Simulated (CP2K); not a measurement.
CP2K run on SnTe (Fm-3m, 2 atoms in the cell): self-consistent single point.

Level of theory: PBE, GPW, DZVP-MOLOPT-SR-GTH basis, GTH-PBE potentials (GTH_POTENTIALS) in CP2K 2026.2.

```
SnTe
1.0
    4.55048     0.00000     0.00000
    2.27524     3.94083     0.00000
    2.27524     1.31361     3.71545
Sn Te
1 1
Direct
  0.00000   0.00000   0.00000
  0.50000   0.50000   0.50000
```

Reference input (self-consistent single point, DFT PBE, GPW, DZVP-MOLOPT-SR-GTH basis, GTH-PBE potentials (GTH_POTENTIALS)): CUTOFF = 400 Ry; REL_CUTOFF = 50 Ry; SMEAR/METHOD = FERMI_DIRAC; ELECTRONIC_TEMPERATURE = 580.23 K; KPOINTS/SCHEME = MONKHORST-PACK 6 6 6; GAMMA_CENTERED = T; XC_FUNCTIONAL = PBE; Sn/BASIS_SET = DZVP-MOLOPT-SR-GTH; Sn/POTENTIAL = GTH-PBE-q4; Te/BASIS_SET = DZVP-MOLOPT-SR-GTH; Te/POTENTIAL = GTH-PBE-q6; METHOD = GPW. This run's input differs from it in these lines:

```diff
@@ -35,3 +35,3 @@
         METHOD FERMI_DIRAC
-        ELECTRONIC_TEMPERATURE [K] 580.23
+        ELECTRONIC_TEMPERATURE [K] 9283.61
       &END SMEAR
```

Output (repeated stretches shortened):

```
 SCF WAVEFUNCTION OPTIMIZATION

  Step     Update method      Time    Convergence         Total energy    Change
     1 NoMix/Diag. 0.20E+00      -     0.17063076       -11.7005702486 -1.17E+01
     2 Broy./Diag. 0.20E+00      -     0.01933203       -11.7194174242 -1.88E-02
     3 Broy./Diag. 0.20E+00      -     0.03607973       -11.7174785653  1.94E-03
     4 Broy./Diag. 0.20E+00      -     0.00355955       -11.7174665951  1.20E-05
     5 Broy./Diag. 0.20E+00      -     0.00085888       -11.7057202329  1.17E-02
     6 Broy./Diag. 0.20E+00      -     0.00003578       -11.7055489744  1.71E-04
     7 Broy./Diag. 0.20E+00      -     0.00003648       -11.7055247033  2.43E-05
     8 Broy./Diag. 0.20E+00      -     0.00000436       -11.7055682855 -4.36E-05
     9 Broy./Diag. 0.20E+00      -     0.00000836       -11.7056430036 -7.47E-05
    10 Broy./Diag. 0.20E+00      -     0.00000005       -11.7056485365 -5.53E-06
  *** SCF run converged in    10 steps ***

  Overlap energy of the core charge distribution:               0.00000000000761
  Self energy of the core charge distribution:                -25.12194509279122
  Core Hamiltonian energy:                                      5.16757580749081
  Hartree energy:                                              11.13477332290862
  Exchange-correlation energy:                                 -2.80679381000806
  Electronic entropic energy:                                  -0.07925876449809
  Fermi energy:                                                 0.15705251496927

  Total energy:                                               -11.70564853650749
  Total energy (extrapolated to T->0):                        -11.66601915425845

   [... lines left out ...]

 STRESS| Analytical stress tensor [bar]
 STRESS|                        x                   y                   z
 STRESS|      x        1.83318883974E+04  -1.47744205574E+00  -9.40588689236E-01
 STRESS|      y       -1.47744205574E+00   1.83314077132E+04   6.84321266218E-01
 STRESS|      z       -9.40588689236E-01   6.84321266218E-01   1.83306641089E+04
 STRESS| 1/3 Trace                                             1.83313200732E+04
```

The run converged in 10 iterations. Against the reference run the free energy falls by 431 meV/atom and the pressure goes from 0.18 to 1.83 GPa.

The starting cell comes from a database of computed structures (which also holds hypothetical and non-ambient phases and stackings), without a prior relaxation at this level. Its lattice was rescaled by a random factor within 2.5 % of one. Values carry the incompleteness of an atom-centred basis. The run gives no clean gap (levels at the Fermi energy touch, overlap or are partly filled at this smearing), which alone does not show that the compound is a metal.
